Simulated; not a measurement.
A structure of AlN 2H with hex-perfect stacking, 10 layers off equilibrium:

```xyz
20
Lattice="3.1302 0.0000 0.0000 -1.5651 2.7109 0.0000 0.0000 0.0000 25.0903" Properties=species:S:1:pos:R:3 pbc="T T T"
Al     0.0000     0.0000     0.0000
N      0.0000     0.0000     1.8818
Al     0.0000     1.8072     2.5090
N      0.0000     1.8072     4.3908
Al     0.0000     0.0000     5.0181
N      0.0000     0.0000     6.8998
Al     0.0000     1.8072     7.5271
N      0.0000     1.8072     9.4089
Al     0.0000     0.0000    10.0361
N      0.0000     0.0000    11.9179
Al     0.0000     1.8072    12.5452
N      0.0000     1.8072    14.4269
Al     0.0000     0.0000    15.0542
N      0.0000     0.0000    16.9360
Al     0.0000     1.8072    17.5632
N      0.0000     1.8072    19.4450
Al     0.0000     0.0000    20.0723
N      0.0000     0.0000    21.9540
Al     0.0000     1.8072    22.5813
N      0.0000     1.8072    24.4631
```

These are PBE (plane waves to 420 eV, PAW) values and carry that method's errors. Spin–orbit coupling is left out. Its k-point mesh 9×9×2, Fermi–Dirac width 0.01 eV.

Question: What forces act on the atoms (eV/Å, in the order given), and what is the pressure?

Answer: 
```csv
atom,Fx,Fy,Fz
Al1,0.000,0.000,-0.429
N2,0.000,0.000,0.429
Al3,0.000,0.000,-0.429
N4,0.000,0.000,0.429
Al5,0.000,0.000,-0.429
N6,0.000,0.000,0.429
Al7,0.000,0.000,-0.429
N8,0.000,0.000,0.429
Al9,0.000,0.000,-0.429
N10,0.000,0.000,0.429
Al11,0.000,0.000,-0.429
N12,0.000,0.000,0.429
Al13,0.000,0.000,-0.429
N14,0.000,0.000,0.429
Al15,0.000,0.000,-0.429
N16,0.000,0.000,0.429
Al17,0.000,0.000,-0.429
N18,0.000,0.000,0.429
Al19,0.000,0.000,-0.429
N20,0.000,0.000,0.429
```

Pressure: 0.21 GPa.
